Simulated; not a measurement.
## Pressure series in BaSnO3

Consider BaSnO$_{3}$ in the cubic perovskite structure (space group Pm-3m, No. 221; a = 4.131 Å).

Cell and atoms are relaxed at each pressure.

The values are results of Kohn–Sham DFT with the r2SCAN functional, run with PAW and 500 eV plane waves, spin-orbit coupling left out, not measurements.

```tsv
variant	electron mass	lattice parameter a	band gap
base	0.19 mₑ (at Γ)	4.131 Å	1.56 eV
pressure −2 GPa	0.18 mₑ (at Γ)	4.149 Å	…
pressure −1 GPa	0.19 mₑ (at Γ)	4.140 Å	1.48 eV
pressure 1.8 GPa	0.20 mₑ (at Γ)	4.116 Å	1.71 eV
pressure 4.2 GPa	0.21 mₑ (at Γ)	4.097 Å	1.90 eV
pressure 9 GPa	0.22 mₑ (at Γ)	4.062 Å	2.24 eV
pressure 18 GPa	0.24 mₑ (at Γ)	…	2.83 eV
pressure 30 GPa	0.27 mₑ (at Γ)	3.947 Å	3.52 eV
pressure 45 GPa	0.29 mₑ (at Γ)	3.885 Å	4.27 eV
pressure 60 GPa	0.31 mₑ (at Γ)	3.834 Å	4.85 eV
```

Problem. Some entries are withheld; estimate them.

Solution. 
- pressure −2 GPa, band gap: 1.40 eV
- pressure 18 GPa, lattice parameter a: 4.007 Å

Load acts through the strain it causes; cell and atoms are relaxed under it. Effective masses come from finite differences of ±0.01 Å⁻¹. Stability against distortions was not tested. No other phases were tried under pressure.
